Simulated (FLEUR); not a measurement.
# Sensitivity of a calculation on La (P6_3/mmc, 2 atoms in the cell) to its settings

```yaml
crystal:
  lattice:
    - [3.77073, 0.00000, 0.00000]
    - [-1.88536, 3.26555, 0.00000]
    - [0.00000, 0.00000, 6.12214]
  atoms:
    - { symbol: La, position: [0.33333, 0.66667, 0.25000] }
    - { symbol: La, position: [0.66667, 0.33333, 0.75000] }
```

Base run A: PBE, all-electron FLAPW (FLEUR), scalar-relativistic valence run with FLEUR, self-consistent single point.

Its settings: Kmax = 3.8 1/bohr; GmaxXC = 15.2 1/bohr; xcFunctional = pbe; jspins = 1; l_soc = F; mode = hist; fermiSmearingEnergy = 0.00367493 Htr; mesh (inpgen div1-3) = 7 7 4; inpgen gamma flag = true; Gmax = 15.2 1/bohr; numbands = 0; maxIterBroyd = 25; imix = Anderson; alpha = 0.05; precondParam = 0; minDistance = 1e-05 me/bohr^3; ctail = T; kcrel = 0; coretail_lmax = 0; theta = 0.

The starting cell was generated: these elements placed on a structure prototype, without a prior relaxation; it need not be a known phase or ordering of this composition. Its lattice was rescaled by a random factor within 2.5 % of one. Values depend on the basis (sphere radii, cutoffs, local orbitals), which need not be converged.

ΔF is the free energy per atom less that of run A. A dash stands where there is no value to compare (another energy zero or no entropy term, no result, no spin, no clean gap, or a mesh too coarse for one). Total energies depend on the potentials, the functional and any Hubbard or dispersion term, so they are compared only between runs that share all of them.

Runs:
- B: kpt_div: 7 7 4 → 4 4 2
- C: inpgen_options:  → -nosym
- D: numbands: 0 → 13
- E: l_soc: F → T; l_f: T → F [PBE, scalar-relativistic valence with spin-orbit coupling in second variation]
- F: mode: hist → gauss
- G: lo: {La: [SCLO 5s, SCLO 5p]} → {La: [SCLO 5s, SCLO 5p, SCLO 5d eDeriv=2, SCLO 4f eDeriv=2]}
- H: minDistance: 1e-05 me/bohr^3 → 1e-07 me/bohr^3; l_f: T → F
- I: Kmax: 3.8 1/bohr → 2.8 1/bohr; Gmax: 15.2 1/bohr → 11.2 1/bohr; GmaxXC: 15.2 1/bohr → 11.2 1/bohr
- J: lmax: {La: 10} → {La: 8}

```csv
run,ΔF (meV/atom),k-points,augmented plane waves (without local orbitals)
A,0.00,24,494
B,31.4,8,494
C,0.00,196,494
D,0.00,24,494
E,–,27,494
F,–,24,494
G,-2.9,24,494
H,0.00,24,494
I,124.2,24,200
J,-0.01,24,494
```

Run B against A: The free energy rises by 31.4 meV/atom.

Run G against A: The free energy goes down by 2.9 meV/atom.
